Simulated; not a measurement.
Consider Ag in the fcc (Cu type) structure (space group Fm-3m, No. 225; a = 4.148 Å; relaxed with 0.1 eV smearing). Axes: x, y, z lie along the cube axes.

Calculations: PBE, no spin-orbit coupling.

Base values:

Shortest interatomic distance: 2.933 Å

Modification: tensile biaxial strain of 2.00 % in the plane normal to [001], as in epitaxy on a mismatched substrate; the out-of-plane cell vector and the atoms relax.

Task: What does the calculation give for the in-plane stress, energy relative to the base, out-of-plane strain and shortest interatomic distance after the change?

Result: The mean in-plane stress (compression positive) amounts to -1.1 GPa; the energy increases by 2.7 meV/atom; the out-of-plane strain amounts to -3.00 %; the shortest interatomic distance decreases by 0.0137 Å (2.933 Å → 2.920 Å).

Whether these cells are dynamically stable was not tested.
